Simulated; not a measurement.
H interstitial in rock-salt ZrN. Calculation: PBE, PAW (plane waves to 420 eV).

Input file:

Input:
```yaml
crystal:
  lattice:
    - [9.18938578, 0.0, 0.0]
    - [0.0, 9.18938578, 0.0]
    - [0.0, 0.0, 9.18938578]
  atoms:
    - { symbol: Zr, position: [0.0013197373, 0.0013197373, 0.0013197373] }
    - { symbol: Zr, position: [0.0013197373, 0.2486802627, 0.2486802627] }
    - { symbol: Zr, position: [0.2486802627, 0.0013197373, 0.2486802627] }
    - { symbol: Zr, position: [0.2486802627, 0.2486802627, 0.0013197373] }
    - { symbol: N, position: [-0.0083052331, -0.0083052331, 0.2583052331] }
    - { symbol: N, position: [-0.0083052331, 0.2583052331, -0.0083052331] }
    - { symbol: N, position: [0.2583052331, -0.0083052331, -0.0083052331] }
    - { symbol: N, position: [0.2583052331, 0.2583052331, 0.2583052331] }
    - { symbol: Zr, position: [-0.0007967256, -0.0007967256, 0.5012389385] }
    - { symbol: Zr, position: [-0.0007967256, 0.2507967256, 0.7487610615] }
    - { symbol: Zr, position: [0.2507967256, -0.0007967256, 0.7487610615] }
    - { symbol: Zr, position: [0.2507967256, 0.2507967256, 0.5012389385] }
    - { symbol: N, position: [0.0006309132, 0.0006309132, 0.7519011182] }
    - { symbol: N, position: [0.0006309132, 0.2493690868, 0.4980988818] }
    - { symbol: N, position: [0.2493690868, 0.0006309132, 0.4980988818] }
    - { symbol: N, position: [0.2493690868, 0.2493690868, 0.7519011182] }
    - { symbol: Zr, position: [-0.0007967256, 0.5012389385, -0.0007967256] }
    - { symbol: Zr, position: [-0.0007967256, 0.7487610615, 0.2507967256] }
    - { symbol: Zr, position: [0.2507967256, 0.5012389385, 0.2507967256] }
    - { symbol: Zr, position: [0.2507967256, 0.7487610615, -0.0007967256] }
    - { symbol: N, position: [0.0006309132, 0.4980988818, 0.2493690868] }
    - { symbol: N, position: [0.0006309132, 0.7519011182, 0.0006309132] }
    - { symbol: N, position: [0.2493690868, 0.4980988818, 0.0006309132] }
    - { symbol: N, position: [0.2493690868, 0.7519011182, 0.2493690868] }
    - { symbol: Zr, position: [-0.0002437023, 0.4999427349, 0.4999427349] }
    - { symbol: Zr, position: [-0.0002437023, 0.7500572651, 0.7500572651] }
    - { symbol: Zr, position: [0.2502437023, 0.4999427349, 0.7500572651] }
    - { symbol: Zr, position: [0.2502437023, 0.7500572651, 0.4999427349] }
    - { symbol: N, position: [-0.0001187282, 0.5002893737, 0.7497106263] }
    - { symbol: N, position: [-0.0001187282, 0.7497106263, 0.5002893737] }
    - { symbol: N, position: [0.2501187282, 0.5002893737, 0.5002893737] }
    - { symbol: N, position: [0.2501187282, 0.7497106263, 0.7497106263] }
    - { symbol: Zr, position: [0.5012389385, -0.0007967256, -0.0007967256] }
    - { symbol: Zr, position: [0.5012389385, 0.2507967256, 0.2507967256] }
    - { symbol: Zr, position: [0.7487610615, -0.0007967256, 0.2507967256] }
    - { symbol: Zr, position: [0.7487610615, 0.2507967256, -0.0007967256] }
    - { symbol: N, position: [0.4980988818, 0.0006309132, 0.2493690868] }
    - { symbol: N, position: [0.4980988818, 0.2493690868, 0.0006309132] }
    - { symbol: N, position: [0.7519011182, 0.0006309132, 0.0006309132] }
    - { symbol: N, position: [0.7519011182, 0.2493690868, 0.2493690868] }
    - { symbol: Zr, position: [0.4999427349, -0.0002437023, 0.4999427349] }
    - { symbol: Zr, position: [0.4999427349, 0.2502437023, 0.7500572651] }
    - { symbol: Zr, position: [0.7500572651, -0.0002437023, 0.7500572651] }
    - { symbol: Zr, position: [0.7500572651, 0.2502437023, 0.4999427349] }
    - { symbol: N, position: [0.5002893737, -0.0001187282, 0.7497106263] }
    - { symbol: N, position: [0.5002893737, 0.2501187282, 0.5002893737] }
    - { symbol: N, position: [0.7497106263, -0.0001187282, 0.5002893737] }
    - { symbol: N, position: [0.7497106263, 0.2501187282, 0.7497106263] }
    - { symbol: Zr, position: [0.4999427349, 0.4999427349, -0.0002437023] }
    - { symbol: Zr, position: [0.4999427349, 0.7500572651, 0.2502437023] }
    - { symbol: Zr, position: [0.7500572651, 0.4999427349, 0.2502437023] }
    - { symbol: Zr, position: [0.7500572651, 0.7500572651, -0.0002437023] }
    - { symbol: N, position: [0.5002893737, 0.5002893737, 0.2501187282] }
    - { symbol: N, position: [0.5002893737, 0.7497106263, -0.0001187282] }
    - { symbol: N, position: [0.7497106263, 0.5002893737, -0.0001187282] }
    - { symbol: N, position: [0.7497106263, 0.7497106263, 0.2501187282] }
    - { symbol: Zr, position: [0.5007478154, 0.5007478154, 0.5007478154] }
    - { symbol: Zr, position: [0.5007478154, 0.7492521846, 0.7492521846] }
    - { symbol: Zr, position: [0.7492521846, 0.5007478154, 0.7492521846] }
    - { symbol: Zr, position: [0.7492521846, 0.7492521846, 0.5007478154] }
    - { symbol: N, position: [0.4998362397, 0.4998362397, 0.7501637603] }
    - { symbol: N, position: [0.4998362397, 0.7501637603, 0.4998362397] }
    - { symbol: N, position: [0.7501637603, 0.4998362397, 0.4998362397] }
    - { symbol: N, position: [0.7501637603, 0.7501637603, 0.7501637603] }
    - { symbol: H, position: [0.125, 0.125, 0.125] }
  host:
    repeats: [2, 2, 2]
    atoms:
      - { symbol: Zr, position: [0.0, 0.0, 0.0] }
      - { symbol: Zr, position: [0.0, 0.5, 0.5] }
      - { symbol: Zr, position: [0.5, 0.0, 0.5] }
      - { symbol: Zr, position: [0.5, 0.5, 0.0] }
      - { symbol: N, position: [0.0, 0.0, 0.5] }
      - { symbol: N, position: [0.0, 0.5, 0.0] }
      - { symbol: N, position: [0.5, 0.0, 0.0] }
      - { symbol: N, position: [0.5, 0.5, 0.5] }
basis:
  ecutwfc: 420
  ecutrho_ratio: 4
  xc_grid: 2
kpoints:
  mp_grid: { grid: [4, 4, 4], shift: [0.5, 0.5, 0.5] }
hamiltonian:
  xc: pbe
  dispersion: none
  pseudopotentials: { kind: paw }
scf:
  n_extra_bands: 64
  occupations: { method: fermi_dirac, width: 0.05 }
checkpoint:
  read: qp0m0.run
  write: qp0m0.mesh.run
  write_every: 1000
  write_wavefunctions: false
output:
  forces: true
  eigenvalues: true
  eigenstates:
    kpoints:
      - [0.0, 0.0, 0.0]
    e_range: [-1.0, 1.0]
    localisation: true
```

Program output, shortened and rounded:

```
WARN dft: RAYON_NUM_THREADS=4 ignored (pool sized by the plan → 4); use --threads N
Pseudopotentials: kind: paw
Pseudopotential: Zr, paw, valence charge 12
Pseudopotential: N, paw, valence charge 5
Pseudopotential: H, paw, valence charge 1
Functional definition: PBE
Crystal: 65 atoms, lattice volume = 775.996 Å³
Basis set: ecut = 420 eV, 15203 PW (Γ), exchange–correlation on 128×128×128 points (8 copies of the dense FFT grid, shifted against one another)
Bands: 337, of which v1, the nominal top of the filled ones, is band 273 counted from 1 (272 counted from 0)
Symmetry: 24 space group operations
Space group: P-43m (ITA 215), of the structure as read, at distance tolerance 9.2e-5 Å
k-points: 4 of 64 (time reversal used)
Initial density: read from a saved state, or passed on in memory by an earlier SCF of this step, an earlier step, the calling program or the single point that …
Stability of the state it starts from, as read at its close in the unpolarized treatment …
Initial wavefunctions: pseudopotential atomic-orbital guess
Eigensolver: davidson
Functional: x = pbe(κ = 0.804, μ = 0.219515), c = pbe(β = 0.066725)
iter 1 solved again at ethr=2.47e-8 eV; its pass at ethr=3.10e-3 eV (dr2=1.35e-4 eV) is discarded
SCF iter   1: F=—  HF=-146296.591158 eV  |F-HF|=—  |Δ(HF+E_count)|=         —  Δρ=1.77e-6  dr2=3.09e-8  ethr=2.47e-8  ⟨swp⟩=4.2  Hψ=9153  notcnv=0
all-band conjugate gradients solve this SCF's bands
preconditioner: auto → Kerker (q_TF=auto, 2.572 Å⁻¹)
SCF iter   2: F=—  HF=-146296.592922 eV  |F-HF|=—  |Δ(HF+E_count)|=   1.76e-3  Δρ=1.01e-6  dr2=1.01e-8  ethr=5.67e-12  ⟨swp⟩=8.8  Hψ=4688  notcnv=0
SCF iter   3: F=-146296.592922 eV  HF=-146296.592922 eV  |F-HF|=2.62e-9  |Δ(HF+E_count)|=  2.91e-11  Δρ=4.58e-7  dr2=3.44e-9  ethr=1.85e-12  ⟨swp⟩=1.0  Hψ=3196  notcnv=0
SCF 1 converged in 3 iterations: F = -146296.592922 eV  dr2 = 3.44e-9
NSCF: frozen V_eff on 1 k-points
SCF converged after 3 iterations
Free energy (F): -146296.592922 eV
Harris-Foulkes:  -146296.592922 eV  (|F-HF|=2.62e-9)
Internal energy: -146296.441136 eV  (E = F + TS)
E sigma→0 (E₀):  -146296.517029 eV
Entropy (-TS):   -0.151786 eV (-2.335 meV/atom)
Fermi energy:    17.582401 eV
--- Per-component energies (eV) ---
  E_band       = -877.004066
  E_kinetic    = 14970.546800
  E_local      = -20020.018352  (includes V_loc(G=0)·N_el)
  E_nonlocal   = 3941.795847
  E_hartree    = 6025.388892
  E_xc         = -7185.223291
  E_vxc        = -8675.060028  (∫ρ·V_xc dr)
  E_paw        = -98573.380062  (= ΣΔE_a)
  E_vpaw       = -3145.048431  (= ΣTr[D̂ρ^β])
  E_aug_tail   = 0.002411  (compensation charges beyond the density's cutoff)
  E_ewald      = -45455.553382
  E_smearing   = -0.151786  (= −TS)
  E_closure    = -0.000000  (closes the sum)
  Σ components = -146296.592922   (vs F -146296.592922, Δ=0.00e0)
  [band-id]    e_kinetic+e_local+e_nonlocal+2·e_hartree+e_vxc+e_vpaw+e_augmentation_tail = -877.003969   (vs E_band -877.004066, Δ=9.76e-5)
--- Band table (eV) ---
  k-point 0: bands = [bands 262 to 283 of 337] ["15.4104", "15.7404", "15.8793", "15.8793", "17.0319", "17.2804", "17.2804", "17.2921", "17.9622", "17.9622", "17.9768", "18.0185", "18.0185", "18.2030", "18.4670", "18.4670", "18.5162", "18.5249", "18.5249", "18.6472", "18.7834", "18.7834"]
  k-point 1: bands = [bands 262 to 283 of 337] ["16.1890", "16.3271", "16.5018", "16.6028", "16.7252", "16.7494", "16.9353", "17.1166", "17.2803", "17.4866", "17.6595", "17.8064", "17.8536", "17.8569", "18.0773", "18.1073", "18.2150", "18.2278", "18.2642", "18.4811", "18.6807", "18.7287"]
  k-point 2: bands = [bands 262 to 283 of 337] ["16.3163", "16.6776", "16.8367", "16.8795", "16.9932", "17.0000", "17.0444", "17.0609", "17.1102", "17.1145", "17.3901", "17.5538", "17.5658", "17.5902", "17.7005", "17.8606", "17.9597", "18.0331", "18.1290", "18.1521", "18.2381", "18.2844"]
  k-point 3: bands = [bands 262 to 283 of 337] ["16.3532", "16.5880", "17.0958", "17.0958", "17.1057", "17.1423", "17.1423", "17.1754", "17.2611", "17.2611", "17.3089", "17.3214", "17.3214", "17.4787", "17.5104", "17.5104", "17.7326", "17.7965", "17.8713", "17.8713", "17.9906", "18.0089"]
```
